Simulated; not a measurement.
## How the cohesive energy of rock-salt LaN moves with the method

No measured value is used here.

| level (code) | value (eV/atom) | cell (Å³/atom) |
|---|---|---|
| LDA | 7.01 | 17.75 |
| PBE | 6.03 | 18.73 |
| PBEsol | 6.46 | 18.11 |
| r²SCAN | ? | 18.66 |
| PBE0 | 5.77 | 18.50 |

Complete the blanks.


- r²SCAN, value (eV/atom): 5.89

Density-functional levels without +SOC have no spin–orbit coupling, which shifts binding energies of heavy elements. The free La atom was started with three unpaired electrons at LDA, PBEsol and PBE0, but with one (as in the real atom's ground state) at PBE and r²SCAN, so part of the differences between levels can come from the atom. Its electronic state is in doubt at all five levels. Each level is taken at its own relaxed cell. Cutoffs and k meshes differ between the levels. The program's density-functional and Hartree–Fock values are scalar-relativistic unless marked +SOC, with PAW data made under PBE.
